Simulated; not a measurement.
## Mg2Sn: Mg on a Sn site (antisite), symmetric start

Start from a 24-atom supercell of Mg$_{2}$Sn (space group Fm-3m, No. 225; a = 6.746 Å) at its relaxed geometry.

Modification: a neutral Mg on a Sn site (antisite), symmetric start, atoms relaxed at fixed cell.

Computed with Kohn–Sham DFT with the PBEsol functional, run with PAW and 420 eV plane waves, no SOC, earlier PAW set. Γ-centred 5×5×5 mesh, Fermi–Dirac width 0.05 eV.

| quantity | base | changed | shift |
|---|---|---|---|
| pressure | 0.0 GPa | 0.5 GPa | +0.5 GPa |
| energy gained by relaxation | – | 0.00 eV | – |
| largest displacement of a host atom from its site in the perfect cell | – | 0.00 Å | – |
| mean distance from the defect site to its nearest host atoms | 2.92 Å | 2.92 Å | 0.00 Å |

Final structure:

```xyz
24
Lattice="0.0000 6.7456 6.7456 6.7456 0.0000 6.7456 6.7456 6.7456 0.0000" Properties=species:S:1:pos:R:3 pbc="T T T"
Mg     0.0000     0.0000     0.0000
Sn     3.3728     3.3728     0.0000
Sn     3.3728     0.0000     3.3728
Sn     6.7456     3.3728     3.3728
Sn     0.0000     3.3728     3.3728
Sn     3.3728     6.7456     3.3728
Sn     3.3728     3.3728     6.7456
Sn     6.7456     6.7456     6.7456
Mg     1.6864     1.6864     1.6864
Mg     5.0592     5.0592     1.6864
Mg     5.0592     1.6864     5.0592
Mg     8.4319     5.0592     5.0592
Mg     1.6864     5.0592     5.0592
Mg     5.0592     8.4319     5.0592
Mg     5.0592     5.0592     8.4319
Mg     8.4319     8.4319     8.4319
Mg     5.0592     5.0592     5.0592
Mg     8.4319     8.4319     5.0592
Mg     8.4319     5.0592     8.4319
Mg    11.8047     8.4319     8.4319
Mg     5.0592     8.4319     8.4319
Mg     8.4319    11.8047     8.4319
Mg     8.4319     8.4319    11.8047
Mg    11.8047    11.8047    11.8047
```

Cost of the whole job for the changed cell (relaxation, final SCF and bands): roughly 2.3 core-minutes.

The cell is small, so the values are those of an ordered compound at a high defect concentration; dilute-limit values will differ. The relaxation stopped at its first step, with forces of up to about 0.03 eV/Å left, so no atom was moved: the zeros in the table mean a small relaxation, not exactly none. The defect started on the symmetric site and kept its symmetry, so it may sit on a saddle. The defect cell is not spin-polarised.
